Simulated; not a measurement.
# A self-consistent single point of LaF₃ (P6_3/mmc, 8 atoms in the cell) with the unnamed code

Level of theory: PBEsol, default PAW files made with PBE (plane waves; the unnamed code).

This input was run:

Unnamed-code input:
```yaml
# LaF3
crystal:
  lattice:
    - [4.092832, 0.000000, 0.000000]
    - [-2.046416, 3.544496, 0.000000]
    - [0.000000, 0.000000, 7.256192]
  atoms:
    - { symbol: La, position: [0.333333, 0.666667, 0.250000] }
    - { symbol: La, position: [0.666667, 0.333333, 0.750000] }
    - { symbol: F, position: [0.000000, 0.000000, 0.250000] }
    - { symbol: F, position: [0.000000, 0.000000, 0.750000] }
    - { symbol: F, position: [0.333333, 0.666667, 0.570000] }
    - { symbol: F, position: [0.666667, 0.333333, 0.070000] }
    - { symbol: F, position: [0.333333, 0.666667, 0.930000] }
    - { symbol: F, position: [0.666667, 0.333333, 0.430000] }
basis:
  ecutwfc: 420.0 eV
kpoints:
  mp_grid: { grid: [8, 8, 4] }
hamiltonian:
  xc: pbesol
  pseudopotentials: { kind: paw }
scf:
  occupations: { method: cold, width: 0.1 eV }
output:
  forces: true
  eigenvalues: true
  stress: true
```

Output, abridged:

```
WARN the atoms were moved onto the symmetric positions of the space group found under crystal.symmetry.tolerance 1.0e-5 (fractional …
WARN dft: RAYON_NUM_THREADS=1 ignored (pool sized by the plan → 1); use --threads N
Pseudopotentials: kind: paw
Pseudopotential: La, paw, valence charge 11
Pseudopotential: F, paw, valence charge 7
Crystal: 8 atoms, lattice volume = 105.266 Å³
Basis set: ecut = 420 eV, 2029 PW (Γ), exchange–correlation on 60×60×100 points (8 copies of the dense FFT grid, shifted against one another)
Bands: 40, of which v1, the nominal top of the filled ones, is band 32 counted from 1 (31 counted from 0)
Symmetry: 24 space group operations
Space group: P63/mmc (ITA 194), of the structure as read, at distance tolerance 4.7e-5 Å
k-points: 30 of 256
PAW frozen core: La, regenerated for the run's functional, and the local potential with it
PAW frozen core: F, regenerated for the run's functional, and the local potential with it
Initial density: superposition of atomic densities (neutral atoms: chi_scale 0, normalization atom), corrected by the library's trained network
Initial wavefunctions: pseudopotential atomic-orbital guess
Eigensolver: davidson
Functional: x = pbesol(κ = 0.804, μ = 0.12345679012345678), c = pbesol(β = 0.046)
SCF iter   1: F=—  HF=-17141.517426 eV  |F-HF|=—  |Δ(HF+E_count)|=         —  Δρ=1.71e-2  dr2=2.02e-1  ethr=1.77e-3  ⟨swp⟩=4.0  Hψ=4435  notcnv=0
all-band conjugate gradients solve this SCF's bands
preconditioner: auto → Resta (q_TF=auto, 2.511 Å⁻¹)
SCF iter   2: F=—  HF=-17141.464234 eV  |F-HF|=—  |Δ(HF+E_count)|=   5.32e-2  S|Δr|=    0.00e0  Δρ=3.39e-3  dr2=4.74e-3  ethr=3.16e-4  ⟨swp⟩=2.0  Hψ=2531  notcnv=0
SCF iter   3: F=—  HF=-17141.464007 eV  |F-HF|=—  |Δ(HF+E_count)|=   2.27e-4  S|Δr|=    0.00e0  Δρ=1.27e-3  dr2=1.25e-3  ethr=7.41e-6  ⟨swp⟩=2.0  Hψ=2100  notcnv=0
SCF iter   4: F=—  HF=-17141.464407 eV  |F-HF|=—  |Δ(HF+E_count)|=   4.00e-4  S|Δr|=    0.00e0  Δρ=3.47e-4  dr2=8.03e-5  ethr=1.95e-6  ⟨swp⟩=2.1  Hψ=2076  notcnv=0
SCF iter   5: F=—  HF=-17141.464608 eV  |F-HF|=—  |Δ(HF+E_count)|=   2.00e-4  S|Δr|=    0.00e0  Δρ=1.12e-4  dr2=1.31e-5  ethr=1.25e-7  ⟨swp⟩=2.0  Hψ=2072  notcnv=0
SCF iter   6: F=—  HF=-17141.464618 eV  |F-HF|=—  |Δ(HF+E_count)|=   1.05e-5  S|Δr|=    0.00e0  Δρ=2.92e-5  dr2=1.11e-6  ethr=2.05e-8  ⟨swp⟩=2.0  Hψ=1973  notcnv=0
SCF iter   7: F=-17141.464620 eV  HF=-17141.464620 eV  |F-HF|=1.24e-7  |Δ(HF+E_count)|=   1.64e-6  S|Δr|=    0.00e0  Δρ=7.56e-6  dr2=9.43e-8  ethr=1.56e-10  ⟨swp⟩=7.4  Hψ=5392  notcnv=0
SCF 1 converged in 7 iterations: F = -17141.464620 eV  dr2 = 9.43e-8
SCF converged after 7 iterations
Stability not checked (fill_not_monotonic)
Free energy (F): -17141.464620 eV
Harris-Foulkes:  -17141.464620 eV  (|F-HF|=1.24e-7)
Internal energy: -17141.464620 eV  (E = F + TS)
E sigma→0 (E₀):  -17141.464620 eV
Fermi energy:    9.806335 eV
Step filling:    the computed levels leave a gap of 6.2848 eV = 62.8 smearing widths
--- Per-component energies (eV) ---
  E_band       = -140.606623
  E_kinetic    = 1626.062280
  E_local      = -3674.409809  (includes V_loc(G=0)·N_el)
  E_nonlocal   = 638.120006
  E_hartree    = 1352.056824
  E_xc         = -751.699476
  E_vxc        = -907.203413  (∫ρ·V_xc dr)
  E_paw        = -11820.832524  (= ΣΔE_a)
  E_vpaw       = -527.301986  (= ΣTr[D̂ρ^β])
  E_aug_tail   = 0.012215  (compensation charges beyond the density's cutoff)
  E_ewald      = -4511.367811
  E_core_change = 0.593675  (= ΣΔE_core)
  E_smearing   = -0.000000  (= −TS)
  E_closure    = -0.000000  (closes the sum)
  Σ components = -17141.464620   (vs F -17141.464620, Δ=0.00e0)
--- Forces (eV/Å), atoms counted from 1 ---
  atom   1  La     0.00000000     0.00000000     0.00000000
  atom   2  La    -0.00000000    -0.00000000    -0.00000000
  atom   3  F     -0.00000000    -0.00000000    -0.00000000
  atom   4  F     -0.00000000     0.00000000     0.00000000
  atom   5  F      0.00000000    -0.00000000     0.82648403
  atom   6  F      0.00000000     0.00000000     0.82648403
  atom   7  F      0.00000000    -0.00000000    -0.82648403
  atom   8  F      0.00000000     0.00000000    -0.82648403
  max |Σ_I F_I| component: 4.44e-16 eV/Å
--- Stress (GPa, compression-positive) ---
        4.294747       0.000000       0.000000
        0.000000       4.294747       0.000000
        0.000000       0.000000       4.100217
  P = ⅓ Tr σ = 4.2299 GPa (42.299 kbar)
  The stress holds the Pulay correction. Without it, at fixed plane waves, as pw.x and ABINIT print it: P = 3.5031 GPa
--- Band table (eV; the first three rows and the last of 30) ---
  k-point 0: bands = ["-22.0694", "-21.9381", "-14.0096", "-13.9427", "-13.9139", "-13.4395", "-12.9516", "-12.8611", "-5.6197", "-5.5798", "-5.5798", "-5.4812", "-5.4812", "-4.7703", "3.0604", "3.0604", "3.3172", "3.3172", "3.4702", "4.2701", [...]
  k-point 1: bands = ["-22.0507", "-21.9578", "-14.0153", "-13.9568", "-13.8364", "-13.5184", "-12.9298", "-12.8591", "-5.5656", "-5.5656", "-5.5185", "-5.4958", "-5.4958", "-4.9199", "3.0749", "3.0749", "3.2409", "3.2409", "3.7521", "4.4727", [...]
  k-point 2: bands = ["-22.0048", "-22.0048", "-13.9910", "-13.9910", "-13.6816", "-13.6816", "-12.8840", "-12.8840", "-5.5309", "-5.5309", "-5.5309", "-5.5309", "-5.2430", "-5.2430", "3.1321", "3.1321", "3.1321", "3.1321", "4.3555", "4.3555", [...]
  k-point 29: bands = ["-21.8268", "-21.8268", "-14.4539", "-14.4539", "-13.6374", "-13.6374", "-13.1274", "-13.1274", "-5.9515", "-5.9515", "-5.1833", "-5.1833", "-4.8972", "-4.8972", "3.4425", "3.4425", "3.5054", "3.5054", "4.6831", "4.6831", [...]
```

The run converged in 7 iterations.

The starting cell comes from a database of published, mostly measured structures (it also holds non-ambient and calculated ones), without a prior relaxation at this level. Its lattice was rescaled by a random factor within 2.5 % of one. With a pressure of about 4 GPa the cell is away from its equilibrium volume at this level. The unnamed code's pressure includes its estimate of the finite-basis (Pulay) stress. Without the estimate this run gives 3.50 GPa.
